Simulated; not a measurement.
# PbTiO3: pressure 4.5 GPa

Start from PbTiO3 in the cubic perovskite structure (space group Pm-3m, No. 221; a = 3.9195 Å).

Perturbation: a hydrostatic pressure of 4.5 GPa.

All numbers come from PBEsol (PAW, no spin-orbit coupling), earlier PAW set. k-mesh 9×9×9 (Γ-centred); smearing 0.05 eV (Fermi–Dirac).

The volume per atom decreases by 0.267 Å³ (12.04 Å³ → 11.78 Å³) and the density goes up by 0.19 g/cm³, from 8.36 g/cm³ to 8.55 g/cm³. The lattice parameter a falls by 0.0292 Å (3.920 Å → 3.890 Å) and the shortest interatomic distance shrinks by 0.015 Å to 1.945 Å. The enthalpy H = E + PV relative to the base's energy amounts to +0.33 eV/atom and the band gap falls by 0.034 eV to 1.54 eV. The gap character stays direct at X and the mean gap deformation potential ΔEg/Δln V is +1.5 eV. The width of the top valence band grows by 0.075 eV, from 1.33 eV to 1.41 eV and the hole mass goes from 0.22 mₑ along k, 0.74 mₑ across (at X) to 0.22 mₑ along k, 0.82 mₑ across (at X). The valley order (the lowest conduction-band minima on the path, energy above the VBM, named in the base's zone) goes from Γ 1.58 eV; a point along ⟨100⟩, about 0.1 Å⁻¹ from Γ 1.58 eV; X along ⟨100⟩ 1.58 eV; a point along ⟨111⟩, about 0.7 Å⁻¹ from Γ 2.61 eV to Γ 1.54 eV; a point along ⟨100⟩, about 0.1 Å⁻¹ from Γ 1.54 eV; X along ⟨100⟩ 1.55 eV; a point along ⟨111⟩, about 0.7 Å⁻¹ from Γ 2.61 eV.

Final structure:

```
PbTiO3
1.0
    3.89035     0.00000     0.00000
    0.00000     3.89035     0.00000
    0.00000     0.00000     3.89035
Pb Ti O
1 1 3
Direct
  0.00000   0.00000   0.00000
  0.50000   0.50000   0.50000
  0.00000   0.50000   0.50000
  0.50000   0.50000   0.00000
  0.50000   0.00000   0.50000
```

Cost of the whole job for the changed cell (relaxation, final SCF and bands): about 40 core-seconds (a rough figure).

Spin-orbit coupling, missing from the scalar runs, can matter with Pb. Load acts through the strain it causes; cell and atoms are relaxed under it. Masses are band curvatures over ±0.01 Å⁻¹ around the edge. Along k means along the line from Γ to the band edge. Whether these cells are dynamically stable was not tested. The final runs are not spin-polarised. Many cubic perovskites are stable only at high temperature; tilts and polar distortions were not tested. This is not the structure that PbTiO3 has at room temperature and ambient pressure.
